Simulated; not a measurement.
Consider interstitial F in fcc Cu, neutral cell. The step: a concerted move, in which F travels most; the atom moves 1.57 Å along (-0.25, -0.25, -0.25) of the unit cell; the moving atom starts with neighbours 6 Cu at 2.11 Å and ends with 4 Cu at 1.94 Å. DFT values are from the program (plane-wave PAW, 420 eV unless said) in a cell of 32 host sites, spin-restricted, static, with no finite-size correction. Sites that were not tried may lie lower. For the PBE band: the program found a first-order saddle point.

```json
[
 {"Level": "CHGNet universal potential (has no charge state), its own band", "Forward barrier (eV)": "0.20", "Cost of the band or of the saddle's single point": "-"},
 {"Level": "PBE, a 2×2×2 k-point mesh shifted by half a step, band relaxed", "Forward barrier (eV)": "0.27", "Cost of the band or of the saddle's single point": "about 60 core-minutes (a rough figure)"},
 {"Level": "PBE, a 4×4×4 k-point mesh shifted by half a step, same geometries", "Forward barrier (eV)": "0.27", "Cost of the band or of the saddle's single point": "roughly 10 core-minutes"},
 {"Level": "r2SCAN at 500 eV, a 2×2×2 k-point mesh shifted by half a step, same geometries", "Forward barrier (eV)": "0.24", "Cost of the band or of the saddle's single point": "about 4 core-minutes (a rough figure)"}
]
```

The program is a code for electronic structure.
